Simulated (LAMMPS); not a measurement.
An MD run on ZrO2 (fluorite) with 30 % of Zr sites Yb, with oxygen vacancies for neutrality, 730 atoms, at 1000 K and 0 GPa, heated as the crystal.

Method: classical MD, Buckingham potential of Lewis and Catlow, J. Phys. C 18, 1149 (1985), first set, used with rigid ions (no shells), PPPM sums, short-range terms cut at 10 Å, modified for these runs by an r^-4 repulsive force inside the short-range force's maximum (LAMMPS).

**Question.** What does the simulation give for the state found, the most common Yb-O-Zr angle, the most common Zr-O-Zr angle, the enthalpy per atom, the volume per atom?

**Answer.** state found: crystal with O moved off the starting sites; about 2 % of the O ions hopped in some 100 ps, too few for a diffusion coefficient, and no Yb or Zr did; most common Yb-O-Zr angle: at the 3° bin centred on 106.5°, after smoothing over three bins (mean of all 107°); most common Zr-O-Zr angle: at the 3° bin centred on 109.5°, after smoothing over three bins (mean of all 111°); enthalpy per atom: -34.1872 ± 0.0006 eV/atom (relative to separated ions, not neutral atoms, and with the kinetic energy); volume per atom: 12.162 ± 0.001 Å³/atom.

Caution: the potential ionic pair potential lewis1985a is fitted to static crystal properties with a polarisable anion, which is rigid here. Caution: the random arrangement on this lattice is imposed, and need not be a phase that exists in equilibrium. Caution: a run this short can hold a crystal over, or a liquid under, the potential's own melting point, which these runs don't give.
